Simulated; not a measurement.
Start of a relaxation of fcc Pd, six planes-slab (6 atoms):

```yaml
crystal:
  lattice:
    - [2.75000, 0.00000, 0.00000]
    - [-1.37500, 2.38157, 0.00000]
    - [0.00000, 0.00000, 29.22700]
  atoms:
    - { symbol: Pd, position: [0.33333, 0.66667, 0.30794] }
    - { symbol: Pd, position: [0.66667, 0.33333, 0.38476] }
    - { symbol: Pd, position: [0.00000, 0.00000, 0.46159] }
    - { symbol: Pd, position: [0.33333, 0.66667, 0.53841] }
    - { symbol: Pd, position: [0.66667, 0.33333, 0.61524] }
    - { symbol: Pd, position: [0.00000, 0.00000, 0.69206] }
```

Computed with PBE+D3(BJ) (plane waves to 420 eV, PAW). No spin–orbit coupling. Its k-point mesh 21×21×1, Fermi–Dirac width 0.05 eV.

Held fixed: cell quantities c, alpha, beta; free forces relaxed under 0.01 eV/Å.

**Question.** What does it relax into, and how much energy is released?

**Answer.** The energy falls by 0.029 eV, and the end has space group P-3m1, which the start had and the run cannot lower.

```yaml
crystal:
  lattice:
    - [2.71877, 0.00000, 0.00000]
    - [-1.35939, 2.35452, 0.00000]
    - [0.00000, 0.00000, 29.22700]
  atoms:
    - { symbol: Pd, position: [0.33333, 0.66667, 0.30467] }
    - { symbol: Pd, position: [0.66667, 0.33333, 0.38343] }
    - { symbol: Pd, position: [0.00000, 0.00000, 0.46114] }
    - { symbol: Pd, position: [0.33333, 0.66667, 0.53886] }
    - { symbol: Pd, position: [0.66667, 0.33333, 0.61657] }
    - { symbol: Pd, position: [0.00000, 0.00000, 0.69533] }
```
